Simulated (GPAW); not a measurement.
# Equation of state of AlB2-type MgB2 (space group 191): energy against volume (GPAW, PBEsol)

```yaml
crystal:
  lattice:
    - [3.00028, 0.00000, 0.00000]
    - [-1.50014, 2.59832, 0.00000]
    - [0.00000, 0.00000, 3.41780]
  atoms:
    - { symbol: Mg, position: [0.00000, 0.00000, 0.00000] }
    - { symbol: B, position: [0.66667, 0.33333, 0.50000] }
    - { symbol: B, position: [0.33333, 0.66667, 0.50000] }
```

Computed with PBEsol, GPAW PAW datasets PBEsol (made by gpaw-setup) (plane waves; GPAW 25.7.0). Settings: mode = pw; ecut = 1040 eV; xc = PBEsol; kpts = 22 22 17; mesh shift (steps) = 0 0 0; occupations.name = fermi-dirac; occupations.width = 0.05 eV; nbands = -11; symmetry.symmorphic = false; symmetry.tolerance = 0.0005; maxiter = 120. The cell above is the first row's. The rows scale it uniformly. In all rows fractional positions and the k mesh are held. E is the free energy at the stated smearing, counted from the lowest row.

```csv
V (Å^3/atom),E (meV/atom)
8.881,20.52
9.074,9.13
9.268,2.43
9.461,0.00
9.654,1.46
9.847,6.46
10.040,14.68
10.233,25.84
10.426,?
```

Fit E of the 8 rows that show it with the third-order Birch-Murnaghan form, a cubic in V^(-2/3). With u = V^(-2/3) - 0.222, the rows have u = 0.011180, 0.007862, 0.004643, 0.001550, -0.001439, -0.004331, -0.007129, -0.009839. Least squares gives E = 0.291 - 511.67·u + 209887·u² - 206013·u³. Residuals (row less fit): 0.003, -0.011, 0.011, -0.001, -0.003, -0.001, 0.000, 0.000; standard error 0.008 (degrees of freedom: 4). Its minimum lies at u = 0.001221, so V0 = (0.223221)^(-3/2) = 9.482. There d²E/du² = 418300 and d³E/du³ = -1236000, so B0 = (4/9) × 9.482^(-7/3) × 418300 × 0.160218 = 157 GPa (the last factor turns the table's units into GPa), and B0' = 4 + (2/3) × 0.223221 × (-1236000)/418300 = 3.6. The program's pressures in the fitted runs (not shown) pass through zero at V = 9.48, 0.05 % from this V0.

Problem. Estimate the missing E (V = 10.426); what did the run itself give?

Solution. u = -0.012466, so E = 0.291 - 511.67 × (-0.012466) + 209887 × (-0.012466)² - 206013 × (-0.012466)³ = 39.685 meV/atom. The calculation gives 39.67 meV/atom, 0.015 meV/atom below the prediction (under 0.05 % of the range of E with this row included). The row lies outside the fitted rows, so this is an extrapolation. From the scatter of the fitted rows alone, a prediction at this place has a standard error of 0.020 meV/atom, so the miss is 0.8 times that.

Carrying the step between the two nearest rows on in a straight line would have given 37.00, off by 2.67; series whose last step already gives the withheld value aren't shown. The scan was laid around a cell of about the measured size, scaled by a guess for this functional; axis ratios and inner coordinates come from that cell. The runs keep the symmetry of the cell, so they don't test it for distortions. The shape of the cell and the inner coordinates aren't relaxed, so V0 and B0 belong to this uniform scaling; a relaxed crystal lies no higher in energy and is usually softer. Cutoffs and mesh are single choices, not tested for convergence of this quantity. Series with a scatter that would blur these digits, or in which a gap closes, are not shown. Nor are scans whose minimum lies at an end fitted in this form.
